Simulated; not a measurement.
**The (100) surface of cubic CsPbBr3 (a phase of room or higher temperature, not the 0 K ground state) in its 1x1 cell (cut with top plane Br + Cs, bottom plane 2 Br + Pb), relaxed from an ideal cut (the real face may reconstruct), with unlike faces, outermost plane spacing 3.00 Å in the ideal cut**

The numbers are results of PBE (plane waves to 420 eV, PAW), not measurements.

Set-up: 15 atoms, Br9Cs3Pb3, 15.0 Å thick at the start; mesh 4x4x1; 0.025 eV smearing; dipole correction on; all atoms relaxed; symmetry of the start imposed; no spin, no spin-orbit, no U.

The surface energy (mean of two unlike faces) is 5 meV/Å² and the surface energy before relaxation (mean of two unlike faces) is 0.14 J/m². The gap of the slab on its k-mesh is 2.15 eV and the highest filled level below the top vacuum level comes out as 5.03 eV. The energy released by relaxation is 0.29 eV and the cost is very roughly 6 core-minutes.
